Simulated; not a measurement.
# Unnamed-code run on the (001) slab of MoSi2 (cut from a parent of space group no. 139; 6 atoms in the cell): self-consistent single point

Method: PBE (plane waves, PAW; the unnamed code).

Input as run:

Unnamed-code input:
```yaml
crystal:
  lattice:
    - [3.193950, 0.000000, 0.000000]
    - [0.000000, 3.193950, 0.000000]
    - [0.000000, 0.000000, 20.482914]
  atoms:
    - { symbol: Si, position: [0.500000, 0.500000, 0.658252] }
    - { symbol: Si, position: [0.000000, 0.000000, 0.341748] }
    - { symbol: Mo, position: [0.000000, 0.000000, 0.595330] }
    - { symbol: Si, position: [0.000000, 0.000000, 0.467586] }
    - { symbol: Si, position: [0.500000, 0.500000, 0.532410] }
    - { symbol: Mo, position: [0.500000, 0.500000, 0.404664] }
basis:
  ecutwfc: 420.0 eV
kpoints:
  mp_grid:
    grid: [9, 9, 1]
hamiltonian:
  xc: pbe
  pseudopotentials:
    kind: paw
scf:
  occupations:
    method: gaussian
    width: 0.1 eV
output:
  forces: true
  eigenvalues: true
  stress: true
```

The program printed (abridged):

```
WARN the atoms were moved onto the symmetric positions of the space group found under crystal.symmetry.tolerance 1.0e-5 (fractional …
WARN dft: RAYON_NUM_THREADS=1 ignored (pool sized by the plan → 1); use --threads N
Pseudopotentials: kind: paw
Pseudopotential: Si, paw, valence charge 4
Pseudopotential: Mo, paw, valence charge 14
Crystal: 6 atoms, lattice volume = 208.953 Å³
Basis set: ecut = 420 eV, 4101 PW (Γ), exchange–correlation on 48×48×288 points (8 copies of the dense FFT grid, shifted against one another)
Bands: 28, of which v1, the nominal top of the filled ones, is band 22 counted from 1 (21 counted from 0)
Symmetry: 16 space group operations
Space group: P4/nmm (ITA 129), of the structure as read, at distance tolerance 5.9e-5 Å
k-points: 15 of 81
Initial density: superposition of atomic densities (neutral atoms: chi_scale 0, normalization atom), corrected by the library's trained network
Initial wavefunctions: pseudopotential atomic-orbital guess
Eigensolver: davidson
Functional: x = pbe(κ = 0.804, μ = 0.2195149727645171), c = pbe(β = 0.06672455060314922)
SCF iter   1: F=—  HF=-12455.279065 eV  |F-HF|=—  |Δ(HF+E_count)|=         —  Δρ=3.53e-3  dr2=8.16e-2  ethr=1.77e-3  ⟨swp⟩=9.5  Hψ=2629  notcnv=0
all-band conjugate gradients solve this SCF's bands
preconditioner: auto → LDOS
SCF iter   2: F=—  HF=-12455.275077 eV  |F-HF|=—  |Δ(HF+E_count)|=   3.99e-3  Δρ=1.15e-3  dr2=5.44e-3  ethr=1.86e-4  ⟨swp⟩=2.5  Hψ=709  notcnv=0  defer=2
SCF iter   3: F=—  HF=-12455.275385 eV  |F-HF|=—  |Δ(HF+E_count)|=   3.08e-4  Δρ=5.62e-4  dr2=1.51e-3  ethr=1.24e-5  ⟨swp⟩=2.3  Hψ=660  notcnv=0  defer=2
SCF iter   4: F=—  HF=-12455.275207 eV  |F-HF|=—  |Δ(HF+E_count)|=   1.78e-4  Δρ=1.54e-4  dr2=1.09e-4  ethr=3.44e-6  ⟨swp⟩=2.9  Hψ=696  notcnv=0  defer=2
SCF iter   5: F=—  HF=-12455.275210 eV  |F-HF|=—  |Δ(HF+E_count)|=   3.53e-6  Δρ=9.12e-5  dr2=3.61e-5  ethr=2.47e-7  ⟨swp⟩=2.9  Hψ=798  notcnv=0  defer=2
SCF iter   6: F=—  HF=-12455.275355 eV  |F-HF|=—  |Δ(HF+E_count)|=   1.44e-4  Δρ=1.55e-5  dr2=8.13e-7  ethr=8.21e-8  ⟨swp⟩=2.2  Hψ=606  notcnv=0  defer=2
SCF iter   7: F=-12455.275355 eV  HF=-12455.275355 eV  |F-HF|=3.04e-8  |Δ(HF+E_count)|=   4.18e-7  Δρ=3.57e-6  dr2=4.53e-8  ethr=2.27e-10  ⟨swp⟩=13.7  Hψ=2507  notcnv=0
SCF 1 converged in 7 iterations: F = -12455.275355 eV  dr2 = 4.53e-8
SCF converged after 7 iterations
Free energy (F): -12455.275355 eV
Harris-Foulkes:  -12455.275355 eV  (|F-HF|=3.04e-8)
Internal energy: -12455.252667 eV  (E = F + TS)
E sigma→0 (E₀):  -12455.264011 eV
Entropy (-TS):   -0.022687 eV (-3.781 meV/atom)
Fermi energy:    3.338418 eV
--- Per-component energies (eV) ---
  E_band       = -629.021945
  E_kinetic    = 1053.223215
  E_local      = -25991.407251  (includes V_loc(G=0)·N_el)
  E_nonlocal   = 388.431161
  E_hartree    = 12434.277086
  E_xc         = -591.700881
  E_vxc        = -650.270564  (∫ρ·V_xc dr)
  E_paw        = -8453.106612  (= ΣΔE_a)
  E_vpaw       = -297.531779  (= ΣTr[D̂ρ^β])
  E_aug_tail   = 0.000080  (compensation charges beyond the density's cutoff)
  E_ewald      = 8705.030534
  E_smearing   = -0.022687  (= −TS)
  E_closure    = 0.000000  (closes the sum)
  Σ components = -12455.275355   (vs F -12455.275355, Δ=0.00e0)
--- Forces (eV/Å), atoms counted from 1 ---
  atom   1  Si     0.00000000     0.00000000    -0.30531328
  atom   2  Si     0.00000000     0.00000000     0.30531328
  atom   3  Mo     0.00000000     0.00000000     0.06820101
  atom   4  Si     0.00000000     0.00000000     0.08925267
  atom   5  Si     0.00000000     0.00000000    -0.08925267
  atom   6  Mo     0.00000000     0.00000000    -0.06820101
  max |Σ_I F_I| component: 1.39e-17 eV/Å
--- Stress (GPa, compression-positive) ---
        0.402630       0.000000       0.000000
        0.000000       0.402630       0.000000
        0.000000       0.000000      -1.404542
  P = ⅓ Tr σ = -0.1998 GPa (-1.998 kbar)
  The stress holds the Pulay correction. Without it, at fixed plane waves, as pw.x and ABINIT print it: P = -0.2140 GPa
--- Band table (eV; the first three rows and the last of 15) ---
  k-point 0: bands = ["-57.1642", "-57.1639", "-31.3126", "-31.2999", "-31.2348", "-31.2348", "-31.2339", "-31.2339", "-9.3127", "-7.1624", "-5.7581", "-2.8498", "-1.5836", "0.1704", "0.4196", "1.4384", "1.4384", "1.6464", "2.7504", "2.7504", [...]
  k-point 1: bands = ["-57.1620", "-57.1617", "-31.3085", "-31.2966", "-31.2658", "-31.2650", "-31.2317", "-31.2309", "-9.1292", "-6.9640", "-5.6271", "-2.8220", "-1.4341", "-0.0810", "0.4262", "1.0442", "1.5277", "1.5722", "2.4533", "2.8011", [...]
  k-point 2: bands = ["-57.1564", "-57.1562", "-31.3438", "-31.3433", "-31.2978", "-31.2881", "-31.2241", "-31.2234", "-8.5928", "-6.4014", "-5.2569", "-2.9386", "-1.0426", "-1.0198", "0.1762", "0.6973", "1.4667", "1.6702", "1.9178", "2.3059", [...]
  k-point 14: bands = ["-57.1283", "-57.1283", "-31.4497", "-31.4487", "-31.4479", "-31.4468", "-31.2480", "-31.2477", "-5.5013", "-5.3631", "-3.2729", "-2.6706", "-1.7691", "-0.8189", "-0.2644", "-0.2356", "-0.1869", "0.1724", "1.4371", "1.7455", [...]
```

The run converged in 7 iterations.

The starting cell has typed, rounded lattice constants, without a prior relaxation at this level. The slab is cut from that crystal, and its faces are unrelaxed. Its lattice was rescaled by up to half a per cent. Spin polarisation is off.
